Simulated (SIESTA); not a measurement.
**A short convergence ladder for Zr₂Al₃Zn (R-3m, 6 atoms in the cell)**

```xyz
6
Lattice="2.6400 1.5242 4.2262 -2.6400 1.5242 4.2262 0.0000 -3.0484 4.2262" Properties=species:S:1:pos:R:3 pbc="T T T"
Zr     0.0000     0.0000     7.9180
Zr     0.0000     0.0000     4.7607
Al    -1.3200     0.7621     2.1131
Al     0.0000    -1.5242     2.1131
Al     1.3200     0.7621     2.1131
Zn     0.0000     0.0000     0.0000
```

Base method: LDA PW92, numerical atomic orbitals DZP, PseudoDojo LDA standard norm-conserving potentials (rewritten from UPF to PSML) in SIESTA.

Base settings: XC.functional = LDA; XC.authors = PW92; potentials = PseudoDojo LDA standard; PAO.BasisSize = DZP; PAO.EnergyShift = 0.01 Ry; MeshCutoff = 350 Ry; kgrid.MonkhorstPack = 4 4 4; OccupationFunction = MP; OccupationMPOrder = 0; ElectronicTemperature = 0.1 eV.

Core times come from one kind of shared machine, to one figure; runs under 30 s give none.

**The force threshold of a relaxation**

On Zr2Al3Zn (R3m, 6 atoms in the cell): one atom moved by 0.15 angstrom.

In this ladder: MD.TypeOfRun = CG; MD.Steps = 40.

The mesh stays at the base's, so the ladder's end is converged at best in this setting alone.

Only quantities that move along the ladder and can be compared are tabulated. The four loosest thresholds stop after the same 6 steps with the same force left, so the longer time of the first is noise of the shared machine, not a cost of the setting.

```csv
MD.MaxForceTol,largest force left (eV/Å),relaxation steps,core time / last (rough)
0.2 eV/Ang,0.0213,6,0.9
0.1 eV/Ang,0.0213,6,0.3
0.05 eV/Ang,0.0213,6,0.3
0.03 eV/Ang,0.0213,6,0.3
0.02 eV/Ang,0.0046,8,0.4
0.01 eV/Ang,0.0046,8,0.4
0.005 eV/Ang,0.0046,8,0.4
0.002 eV/Ang,0.0017,13,0.5
0.001 eV/Ang,0.0005,30,1
```

Coarsest MD.MaxForceTol that holds the largest force left within 0.01 eV/Å of the last step, with all finer ones: 0.02 eV/Ang, at about 0.4 of the last step's time; the step before is off by 0.021 eV/Å.

On the base run: the starting cell comes from a database of computed structures (which also holds hypothetical and non-ambient phases and stackings), without a prior relaxation at this level. Its lattice was rescaled by up to half a per cent. Values carry the incompleteness of an atom-centred basis. In the base run, with a pressure of about -4 GPa the cell is away from its equilibrium volume at this level.
